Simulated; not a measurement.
Defect: B vacancy in BN (P6_3mc), charge state -3. Calculation: PBE, PAW (plane waves to 420 eV).

Cell of 128 host sites held at the relaxed PBE lattice; the Γ point alone; Fermi-Dirac width 0.01 eV, spin-restricted; finite-size errors left in. Energies are static. The host's phase is taken as given; its stability against other phases was not computed. The charge state is imposed; whether it is stable for some Fermi level was not computed. Forms of the defect that were not tried may lie lower.

Barriers: single points on a 2×2×2 k-point mesh shifted by half a step along c at the bands' geometries (they differ from the bands' own by up to 0.06 eV, and are uncertain by about as much).

Relaxed starting cell (atoms counted from 1):

```xyz
127
Lattice="10.2183 0.0000 0.0000 -5.1092 8.8493 0.0000 0.0000 0.0000 8.4490" Properties=species:S:1:pos:R:3 pbc="T T T"
B      1.2771     0.7339     8.4027
B     -0.0016     2.8938     4.2476
B     -0.0011     2.9381     8.4362
B     -1.2851     5.1543     4.2340
B     -1.2810     5.1566     8.4532
B     -2.6010     7.3960     4.2476
B     -2.5623     7.3742     8.4362
B      3.7870     0.7614     4.2476
B      3.8252     0.7389     8.4362
B      2.5559     2.8938     4.2477
B      2.5554     2.9381     8.4362
B      1.2772     5.1446     4.2374
B      1.2772     5.1521     8.4547
B     -0.0123     7.3780     4.2374
B     -0.0059     7.3743     8.4547
B      6.3864     0.7427     4.2340
B      6.3863     0.7381     8.4532
B      5.1061     2.9446     4.2372
B      5.1070     2.9451     8.4499
B      3.8393     5.1542     4.2340
B      3.8353     5.1566     8.4532
B      2.5667     7.3780     4.2374
B      2.5602     7.3743     8.4547
B      8.9856     0.7615     4.2477
B      8.9475     0.7389     8.4362
B      7.6665     2.9446     4.2371
B      7.6657     2.9451     8.4499
B      6.3863     5.1619     4.2372
B      6.3863     5.1610     8.4499
B      5.1553     7.3959     4.2476
B      5.1166     7.3742     8.4362
B      0.0479     1.4436     2.1253
B     -0.0062     1.4749     6.2713
B     -1.2646     3.6751     2.1207
B     -1.2690     3.6848     6.3291
B     -2.5558     5.9115     2.1207
B     -2.5496     5.9028     6.3292
B     -3.8320     8.1640     2.1252
B     -3.8320     8.1015     6.2713
B      2.5063     1.4436     2.1252
B      2.5605     1.4749     6.2713
B      1.2772     3.6672     2.1266
B      1.2771     3.6779     6.3328
B     -0.0004     5.8959     2.1241
B      0.0007     5.8965     6.3420
B     -1.2917     8.1167     2.1266
B     -1.2826     8.1113     6.3328
B      5.0951     1.4646     2.1207
B      5.1058     1.4635     6.3291
B      3.8189     3.6751     2.1207
B      3.8233     3.6848     6.3292
B      2.5547     5.8959     2.1241
B      2.5536     5.8966     6.3420
B      1.2772     8.1088     2.1241
B      1.2772     8.1074     6.3420
B      7.6775     1.4646     2.1206
B      7.6669     1.4636     6.3292
B      6.3863     3.6837     2.1196
B      6.3863     3.6837     6.3373
B      5.1101     5.9115     2.1207
B      5.1039     5.9028     6.3291
B      3.8461     8.1167     2.1265
B      3.8368     8.1113     6.3328
N      1.2771     0.7339     2.4962
N      1.2772     0.7340     6.8348
N      0.0020     2.9423     2.6387
N      0.0006     2.9629     6.8672
N     -1.2760     5.1595     2.6398
N     -1.2759     5.1595     6.8697
N     -2.5572     7.3749     2.6387
N     -2.5400     7.3633     6.8673
N      3.8272     0.7341     2.6387
N      3.8458     0.7250     6.8673
N      2.5523     2.9423     2.6387
N      2.5537     2.9629     6.8673
N      1.2771     5.1588     2.6457
N      1.2772     5.1632     6.8697
N      0.0000     7.3709     2.6457
N      0.0038     7.3687     6.8696
N      6.3863     0.7322     2.6398
N      6.3863     0.7322     6.8697
N      5.1084     2.9459     2.6422
N      5.1087     2.9461     6.8655
N      3.8302     5.1594     2.6398
N      3.8302     5.1595     6.8697
N      2.5544     7.3709     2.6456
N      2.5505     7.3687     6.8696
N      8.9454     0.7341     2.6387
N      8.9269     0.7250     6.8672
N      7.6641     2.9459     2.6421
N      7.6639     2.9461     6.8654
N      6.3863     5.1593     2.6422
N      6.3863     5.1589     6.8654
N      5.1115     7.3748     2.6387
N      5.0943     7.3632     6.8673
N     -0.0131     1.4789     0.4867
N     -0.1338     1.5487     4.8055
N     -1.2803     3.6846     0.5280
N     -1.2900     3.7089     4.7509
N     -2.5554     5.8932     0.5280
N     -2.5393     5.8728     4.7509
N     -3.8320     8.0935     0.4866
N     -3.8320     7.9540     4.8056
N      2.5673     1.4788     0.4867
N      2.6881     1.5485     4.8057
N      1.2772     3.6831     0.5304
N      1.2771     3.6826     4.7603
N     -0.0002     5.8960     0.5331
N      0.0006     5.8965     4.7585
N     -1.2780     8.1087     0.5304
N     -1.2784     8.1090     4.7602
N      5.1112     1.4734     0.5281
N      5.1370     1.4697     4.7509
N      3.8346     3.6846     0.5281
N      3.8442     3.7088     4.7509
N      2.5545     5.8960     0.5331
N      2.5537     5.8965     4.7585
N      1.2772     8.1085     0.5331
N      1.2772     8.1075     4.7585
N      7.6615     1.4734     0.5280
N      7.6357     1.4697     4.7509
N      6.3863     3.6837     0.5281
N      6.3863     3.6837     4.7544
N      5.1097     5.8932     0.5281
N      5.0935     5.8727     4.7509
N      3.8323     8.1087     0.5304
N      3.8327     8.1089     4.7602
```
Cell charge -3.

End state 1 differs by these moves (Å; atoms that move under 0.08 Å are left out):

```json
[
 {"atom": "2", "element": "B", "Δx": "1.23", "Δy": "-2.13", "Δz": "0.00"},
 {"atom": "10", "element": "B", "Δx": "-0.05", "Δy": "0.08", "Δz": "0.00"},
 {"atom": "32", "element": "B", "Δx": "-0.05", "Δy": "0.08", "Δz": "0.00"},
 {"atom": "64", "element": "N", "Δx": "0.00", "Δy": "0.00", "Δz": "0.14"},
 {"atom": "66", "element": "N", "Δx": "0.00", "Δy": "0.00", "Δz": "-0.14"},
 {"atom": "97", "element": "N", "Δx": "0.13", "Δy": "-0.23", "Δz": "0.00"},
 {"atom": "99", "element": "N", "Δx": "-0.12", "Δy": "0.05", "Δz": "0.05"},
 {"atom": "103", "element": "N", "Δx": "0.02", "Δy": "0.13", "Δz": "-0.05"},
 {"atom": "105", "element": "N", "Δx": "-0.13", "Δy": "-0.08", "Δz": "-0.05"},
 {"atom": "107", "element": "N", "Δx": "0.13", "Δy": "0.08", "Δz": "0.05"}
]
```

Q: Give the forward and backward barriers to end state 1 at the level PBE, PAW.

A: forward 3.24 eV, backward 3.24 eV; at the saddle point atom 2 has neighbours B at 2.07; N at 1.38, 2 N at 1.89, 2 N at 1.93 Å. The program found a first-order saddle point.

End state 2 differs by these moves (Å; atoms that move under 0.08 Å are left out):

```json
[
 {"atom": "1", "element": "B", "Δx": "0.00", "Δy": "-0.06", "Δz": "0.06"},
 {"atom": "6", "element": "B", "Δx": "0.05", "Δy": "-0.03", "Δz": "-0.09"},
 {"atom": "30", "element": "B", "Δx": "-0.05", "Δy": "-0.03", "Δz": "-0.09"},
 {"atom": "38", "element": "B", "Δx": "0.00", "Δy": "1.43", "Δz": "2.03"},
 {"atom": "64", "element": "N", "Δx": "0.00", "Δy": "0.15", "Δz": "0.20"},
 {"atom": "70", "element": "N", "Δx": "0.14", "Δy": "-0.08", "Δz": "0.05"},
 {"atom": "94", "element": "N", "Δx": "-0.14", "Δy": "-0.08", "Δz": "0.05"},
 {"atom": "97", "element": "N", "Δx": "0.12", "Δy": "-0.07", "Δz": "-0.05"},
 {"atom": "102", "element": "N", "Δx": "0.00", "Δy": "0.01", "Δz": "-0.10"},
 {"atom": "103", "element": "N", "Δx": "0.00", "Δy": "0.15", "Δz": "-0.08"},
 {"atom": "105", "element": "N", "Δx": "-0.12", "Δy": "-0.07", "Δz": "-0.05"}
]
```

Q: What forward and backward barriers to end state 2 does PBE, PAW give?

A: forward 3.37 eV, backward 3.37 eV; at the saddle point atom 38 has neighbours B at 2.13, B at 2.14; N at 1.34, N at 1.44, N at 2.18, N at 2.19 Å. The check of the saddle point's order was inconclusive, and it lies on a symmetry element of the cell, where a band can be held.
